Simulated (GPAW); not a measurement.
GPAW run on LiCl (Fm-3m, 2 atoms in the cell): self-consistent single point.

Method: PBE, GPAW PAW datasets PBE (gpaw-data 1.0.1) (plane waves; GPAW 25.7.0).

```yaml
crystal:
  lattice:
    - [0.00000, 2.48035, 2.48035]
    - [2.48035, 0.00000, 2.48035]
    - [2.48035, 2.48035, 0.00000]
  atoms:
    - { symbol: Li, position: [0.00000, 0.00000, 0.00000] }
    - { symbol: Cl, position: [0.50000, 0.50000, 0.50000] }
```

Reference input (self-consistent single point, DFT PBE, plane waves, GPAW PAW datasets PBE (gpaw-data 1.0.1)): mode = pw; ecut = 600 eV; xc = PBE; kpts = 11 11 11; mesh shift (steps) = 0 0 0; occupations.name = fermi-dirac; occupations.width = 0.02 eV; nbands = -8; convergence.density = 1e-05 e/electron; convergence.bands = -6; symmetry.symmorphic = false; symmetry.tolerance = 0.0005. This run's input differs from it in these lines:

```diff
@@ -14,3 +14,3 @@
             xc='PBE',
-            kpts=(11, 11, 11),
+            kpts={'size': (4, 4, 4), 'gamma': True},
             occupations={'name': 'fermi-dirac', 'width': 0.02},
```

Log, with long lists cut:

```
     iter     time        total  log10-change:
                         energy   eigst   dens
iter:   1 --:--:--    -7.287325   +1.01
iter:   2 --:--:--    -7.287203   +0.01  -1.30
iter:   3 --:--:--    -7.284657c  -1.16  -1.32
iter:   4 --:--:--    -7.285400c  -2.30  -1.72
iter:   5 --:--:--    -7.288508c  -2.72  -1.78
iter:   6 --:--:--    -7.288420c  -4.12  -2.74
iter:   7 --:--:--    -7.288405c  -5.38  -3.18
iter:   8 --:--:--    -7.288402c  -5.63  -3.21
iter:   9 --:--:--    -7.288402c  -7.03  -4.14
iter:  10 --:--:--    -7.288402c  -8.11c -4.19
iter:  11 --:--:--    -7.288402c  -7.88c -4.21
iter:  12 --:--:--    -7.288402c  -9.31c -4.68
iter:  13 --:--:--    -7.288402c -10.41c -5.36c
Converged after 13 iterations.

Dipole moment: (0.000000, 0.000000, 0.000000) |e|*Ang

Energy contributions relative to reference atoms: (reference = -12757.737216)

Kinetic:        +10.675579
Potential:      -10.270384
External:        +0.000000
XC:              -7.728616
Entropy (-ST):   -0.000000
Local:           +0.035018
SIC:             +0.000000
--------------------------
Free energy:     -7.288402
Extrapolated:    -7.288402

Showing only first 2 kpts
 Kpt  Band  Eigenvalues  Occupancy
  0     2      1.58154    2.00000
  0     3      1.58154    2.00000
  0     4      8.52793    0.00000
  0     5     13.45363    0.00000

  1     2      0.87832    2.00000
  1     3      0.87833    2.00000
  1     4     10.71775    0.00000
  1     5     10.98879    0.00000

Fermi level: 4.69146

Gap: 6.831 eV
Transition (v -> c):
   [... lines left out ...]
Direct/indirect transitions are different
Direct gap: 6.946 eV
Transition at: (s=0, k=0, n=3, [0.00, 0.00, 0.00])
Energy (eV): -7.288402

Forces in eV/Ang:
  0 Li    0.00000   -0.00000   -0.00000
  1 Cl    0.00000   -0.00000   -0.00000

Stress tensor:
    -0.030976    -0.000000    -0.000000
    -0.000000    -0.030976     0.000000
    -0.000000     0.000000    -0.030976
Stress (GPa, Voigt): [-4.963 -4.963 -4.963  0.    -0.    -0.   ]
```

The run converged in 13 iterations. GPAW prints stress with tension positive. Against the reference run the free energy goes up by 4.7 meV/atom, the pressure goes from 4.79 to 4.96 GPa and the gap on the mesh goes from 6.863 to 6.831 eV.

The starting cell comes from a database of computed structures (which also holds hypothetical and non-ambient phases and stackings), without a prior relaxation at this level. Its lattice was rescaled by a random factor within 2.5 % of one. With a pressure of about 5 GPa the cell is away from its equilibrium volume at this level.
